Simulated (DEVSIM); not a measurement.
abrupt InP n-p junction

System: abrupt InP n-p junction, at 300 K.

```csv
layer (left to right),material,thickness (μm),Nd (cm⁻³),Na (cm⁻³),τn (s),τp (s)
1,InP,0.220,3.9e15,-,9.4e-9,9.4e-9
2,InP,250,-,5.1e14,9.4e-9,9.4e-9
```

Left contact: ohmic. Right contact: ohmic. Voltage is applied to the left contact. Recombination: SRH at mid-gap, radiative, Auger. Mobility is constant in doping.

This is a model device: material constants are rounded textbook-type values typed into the input, and sizes, dopings and lifetimes were drawn at random. Values at 300 K.

```csv
parameter,InP
gap (eV),1.344
affinity (eV),4.38
permittivity,12.5
Nc (cm⁻³),5.7e17
Nv (cm⁻³),1.1e19
μn (cm²/Vs),5200
μp (cm²/Vs),170
B (cm³/s),1.2e-10
Cn (cm⁶/s),9e-31
Cp (cm⁶/s),9e-31
```

Model (solved in DEVSIM): 1D drift-diffusion, Boltzmann statistics, complete ionisation; no tunnelling, impact ionisation, image-force lowering or self-heating.

```json
{
  "potential_step_across_the_device_at_zero_bias": "0.957 V",
  "largest_field_in_the_device_at_zero_bias": "11000 V/cm"
}
```

Dark forward current:

(V (V), J (A/cm²)): (-0.05, -2.1e-9); (-0.10, -7.5e-9); (-0.20, -6.1e-8); (-0.25, -1.7e-7); (-0.30, -4.7e-7); (-0.35, -1.3e-6); (-0.45, -1.0e-5); (-0.50, -3.1e-5); (-0.55, -9.6e-5); (-0.65, -0.0013); (-0.70, -0.0052); (-0.75, -0.015); (-0.85, -0.053); (-0.90, -0.076); (-0.95, -0.10); (-1.00, -0.13); (-1.10, -0.18); (-1.15, -0.21); (-1.20, -0.24); (-1.30, -0.29); (-1.35, -0.32); (-1.40, -0.35); (-1.50, -0.41); (-1.55, -0.44); (-1.60, -0.47); (-1.65, -0.50); (-1.75, -0.56); (-1.80, -0.59)
